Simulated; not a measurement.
**ZnF2: transverse stress against strain**

ZnF2 (rutile, P4_2/mnm, 11.603 Å³/atom at rest, c along z) under a strain ε along a (axis x), the other axes held. PBEsol in a plane-wave DFT program (PAW, default set), 420 eV, 7×7×11 Γ-centred mesh, Fermi-Dirac smearing 0.05 eV; ions are relaxed within the symmetry of each cell. Stress is positive for a compressed cell.

Here s stands for strain and y for stress zz.

```csv
strain (%),stress zz (GPa)
-3.00,?
-1.20,1.14
-0.60,0.56
0.00,0.00
0.60,-0.55
1.20,-1.09
```

**Question.** Using a straight line, estimate the missing y at s = -3.00 from the other rows, showing the fit.

**Answer.** Means: s 0, y 0.012. About the means, the sum of products is -3.3420 and the sum of squares of s is 3.6000; the slope is their ratio. Least squares gives y = 0.012 - 0.9283·s. Residuals (row less fit): 0.014, -0.009, -0.012, -0.005, 0.012; standard error 0.014 (degrees of freedom: 3). The slope gives the elastic constant C13 = 93 ± 0.7 GPa. At the withheld row, y = 0.012 - 0.9283 × (-3.0) = 2.797 GPa. The calculation gives 2.69 GPa, 0.107 GPa below the prediction (2.8 % of the range of y in the table). The row lies outside the fitted rows, so this is an extrapolation. From the scatter of the fitted rows alone, a prediction at this place has a standard error of 0.027 GPa, so the miss is 4.0 times that.

One order more doesn't follow all runs of the series either: the slope changes along it. Rows are the converged runs of the series near zero and its far end; series whose fitted rows scatter by over a few per cent of the range, as at a crossing or softening among them, aren't shown in this form. Most that stay on the fit to the last digits aren't either.
